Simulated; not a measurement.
Some atoms of an NVE trajectory of SiC (zinc blende; 3C polytype), cell Si32C32, started from the crystal, held near 7 GPa [in the run: it stayed crystalline; mean temperature 311 K (target 300 K); density 3.25 g/cm³]; time step 1.0 fs, velocity Verlet. Computed with PBE (plane waves, PAW). On the run's last frame a denser k-mesh moved the forces by 0.036 eV/Å rms, the static pressure by -0.27 GPa and the free energy by -64 meV/atom, which is about how far such values are converged.

```csv
atom,mass (u),x y z (Å),v (Å/fs),F (eV/Å)
Si7,28.085,2.12321 -0.07314 2.21019,-0.004705 0.001186 0.004685,1.8231 1.8992 2.0082
C27,12.011,3.22535 5.46498 5.46178,0.000244 0.003274 -0.002617,-0.1359 -1.3513 1.4851
C28,12.011,3.20398 7.60354 7.72890,0.006301 0.002740 0.002994,-0.4180 -0.6115 0.0264
C41,12.011,5.41136 0.96434 7.73512,-0.004088 -0.000025 0.005558,0.0780 0.3978 0.2501
```

### Question
Give their positions one step later.

### Answer
x' = x + vΔt + FΔt²/(2m), with 1 eV/(Å·u) = 0.0096485 Å/fs².
```
atom              x' y' z' (Å)
----  ------------------------
Si7   2.11882 -0.07162 2.21522
C27    3.22554 5.46771 5.45976
C28    3.21011 7.60604 7.73190
C41    5.40730 0.96448 7.74078
```
